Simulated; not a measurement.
Substrate model: Si(111) 1x1 surface, 6 top atoms, 3 bilayers, bottom bilayer H-capped and fixed, every top atom capped by Cl; cell 11.5 x 6.6 Å; about 7 Å thick over the host's atoms, 18 atoms held. Level of theory: PBE-D3(BJ) (plane waves to 420 eV, PAW). k mesh 1 x 2 x 1. The slab states were run without spin polarisation. A thicker slab, a larger cell or a denser mesh can move such energies by a tenth of an eV or more. All energies are electronic energies at 0 K, without vibrations. Each state was relaxed from one prepared geometry.

End state of this step: TMA swaps its C for the surface Cl. Atoms near the product:

```
atom    x (Å)  y (Å)   z (Å)
------  -----  -----  ------
Cl(30)  3.846  6.671  11.574
Cl(31)  8.899  5.132  14.782
Cl(46)  7.660  0.023  11.570
Cl(47)  9.573  3.362  11.580
Al(a0)  7.052  4.074  14.681
C(a1)   5.769  3.350  11.482
H(a2)   6.665  2.827  11.837
H(a3)   5.776  4.389  11.835
H(a4)   4.879  2.845  11.875
C(a5)   5.434  5.165  14.675
H(a6)   4.542  4.592  14.382
H(a7)   5.250  5.581  15.678
H(a8)   5.537  6.020  13.993
C(a9)   7.146  2.129  14.723
H(a10)  7.312  1.775  15.753
H(a11)  6.215  1.667  14.366
H(a12)  7.980  1.737  14.125
```

### Question
What energy does it take to move DMAC into the gas, one a cell, with the surface relaxed behind it, and what are its closest contacts to the surface before it leaves?

### Answer
0.39 eV. Its closest contacts to the surface and the groups on it: H(a8)...H(a3) 2.72 Å, H(a11)...H(a2) 2.82 Å, H(a6)...H(a3) 2.84 Å. Its methyl groups come closer still to those of its own periodic images along the short side of the cell, so the energy also includes the interaction between neighbouring DMAC molecules.

Here TMA is trimethylaluminium monomer, Al(CH3)3; DMAC is dimethylaluminium chloride monomer.
